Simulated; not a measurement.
```yaml
crystal:
  lattice:
    - [6.20103, 0.00000, 0.00000]
    - [0.00000, 5.78890, 0.00000]
    - [0.00000, 0.00000, 3.28801]
  atoms:
    - { symbol: Ga, position: [0.99176, 0.00155, 0.00000] }
    - { symbol: N, position: [0.97167, 0.35495, 0.00000] }
    - { symbol: Ga, position: [0.67490, 0.50155, 0.00000] }
    - { symbol: N, position: [0.69500, 0.85495, 0.00000] }
    - { symbol: In, position: [0.50434, 0.00160, 0.50000] }
    - { symbol: N, position: [0.51246, 0.39389, 0.50000] }
    - { symbol: In, position: [0.16233, 0.50160, 0.50000] }
    - { symbol: N, position: [0.15421, 0.89389, 0.50000] }
```

Computed with PBE (plane waves to 420 eV, PAW). Scalar-relativistic, without spin–orbit coupling; PBE gaps are too small against experiment. Its k-point mesh 5×6×10, Fermi–Dirac width 0.01 eV.

Question: This cell holds two materials in layers. Name them, and give its gap.

Answer: A (11-20) superlattice of 1 layers of GaN and 1 of InN (both in the wurtzite type), in-plane lattice that of InN; the cell holds Ga2N4In2.
* **strain of bulk GaN held on this lattice, in plane and along the normal**: +11.25 and +10.40 %, then -3.51 %
* **PBE gap of the superlattice over the mesh and listed points off it**: under 0.05 eV
